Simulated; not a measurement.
Start from BeTe in the zinc blende structure (space group F-43m, No. 216; a = 5.6637 Å). Axes: x, y, z lie along the cube axes.

The change: the cell is stretched by 2.83 % along z with no lateral relaxation; the atoms relax in the strained cell.

Levels (PAW): PBE (420 eV, no spin-orbit coupling); r2SCAN (500 eV, spin-orbit coupling left out); HSE06 (420 eV, no SOC); PBE+SOC (420 eV, with spin-orbit coupling).

At the geometry relaxed with PBE, these levels gave the following band gaps, in shuffled order: (a) 2.66 eV, (b) 2.33 eV, (c) 1.69 eV, (d) 1.98 eV.

Task: Match each gap to its level.

Result: (a) HSE06; (b) r2SCAN; (c) PBE+SOC; (d) PBE.

Single points use the geometry relaxed with PBE. The hybrid gap comes from the SCF mesh plus the semilocal run's edge points and a few special points and is an upper bound. Differences between runs with and without spin-orbit coupling are approximate. Spin-orbit coupling, missing from the scalar runs, can matter with Te. No phonon test of stability was made.
